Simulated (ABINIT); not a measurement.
Sensitivity of a calculation on WCl₆ (R-3, 7 atoms in the cell) to its settings

```cif
data_Cl6W
_chemical_formula_sum 'W1 Cl6'
_space_group_name_H-M_alt 'P 1'
_space_group_IT_number 1
_cell_length_a 6.71664
_cell_length_b 6.71664
_cell_length_c 6.71664
_cell_angle_alpha 55.315
_cell_angle_beta 55.315
_cell_angle_gamma 55.315
loop_
_space_group_symop_operation_xyz
  'x, y, z'
loop_
_atom_site_label
_atom_site_type_symbol
_atom_site_fract_x
_atom_site_fract_y
_atom_site_fract_z
_atom_site_occupancy
W1 W 0.00000 0.00000 0.00000 1
Cl1 Cl 0.91809 0.62370 0.22480 1
Cl2 Cl 0.08191 0.37630 0.77520 1
Cl3 Cl 0.22480 0.91809 0.62370 1
Cl4 Cl 0.77520 0.08191 0.37630 1
Cl5 Cl 0.62370 0.22480 0.91809 1
Cl6 Cl 0.37630 0.77520 0.08191 1
```

Base run A: PBEsol, PAW (JTH v2.0 PBE PAW, files made for PBE) (ABINIT), self-consistent single point.

Its settings: pseudos = [W.GGA_PBE-JTH.xml, Cl.GGA_PBE-JTH.xml]; ecut = 707 eV; pawecutdg = 1415 eV; pawxcdev = 0; ixc = -116133; occopt = 7; tsmear = 0.05 eV; ngkpt = 3 3 3; nshiftk = 1; shiftk = 0 0 0; potentials = JTH v2.0 PBE PAW; nband = 36; kptopt = 1; nstep = 60; tolvrs = 1e-10.

The starting cell comes from a database of computed structures (which also holds hypothetical and non-ambient phases and stackings), without a prior relaxation at this level. Spin-orbit coupling is off. The potentials were made for another functional than the one used.

ΔF is the free energy per atom less that of run A. A dash stands where there is no value to compare (another energy zero or no entropy term, no result, no spin, no clean gap, or a mesh too coarse for one). 

Runs B sample the zone with one or two k-points, far too few for so small a cell.

Run A gave: pressure (GPa) -0.29; largest force (eV/Å) 0.084; gap on the mesh (eV) 1.663; k-points 6.

Runs:
- B: ngkpt = 1 1 1
- C: ngkpt = 2 2 2

What does run C change against A?

The free energy rises by 15.6 meV/atom, the pressure goes from -0.29 to 0.00 GPa, the largest force goes from 0.084 to 0.109 eV/Å and the gap on the mesh goes from 1.663 to 1.626 eV.

```
run  ΔF (meV/atom)  pressure (GPa)  largest force (eV/Å)  gap on the mesh (eV)  k-points
---  -------------  --------------  --------------------  --------------------  --------
A             0.00           -0.29                 0.084                 1.663         6
B            161.4            1.28                 0.252                     –         1
C             15.6            0.00                 0.109                 1.626         4
```
